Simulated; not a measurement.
Here is the system:

```xyz
2
Lattice="0.0000 2.5888 2.5629 2.5888 0.0000 2.5629 2.5888 2.5888 0.0000" Properties=species:S:1:pos:R:3 pbc="T T T"
Be     0.0000     0.0000     0.0000
Se     1.2944     1.2944     1.2814
```

No spin polarisation.

All numbers come from Kohn–Sham DFT with the PBE functional, run with PAW and 420 eV plane waves, no spin-orbit coupling. Γ-centred 11×11×11 mesh, Fermi–Dirac width 0.05 eV.

Task: Predict the gap character, electron mass and pressure.

Result: The gap character is indirect, Γ → M and the electron mass comes out as 0.88 mₑ along k, 0.27 mₑ across (at X). The pressure (mean of the normal stresses, compression positive) is 0.78 GPa.

The cells carry an imposed strain or load. Effective masses come from finite differences of ±0.01 Å⁻¹. Along k means along the line from Γ to the band edge. Stability against distortions was not tested. The cell was made from BeSe in the zinc blende structure (space group F-43m, No. 216) by this change: uniaxial strain ε_zz = −1.00 %.
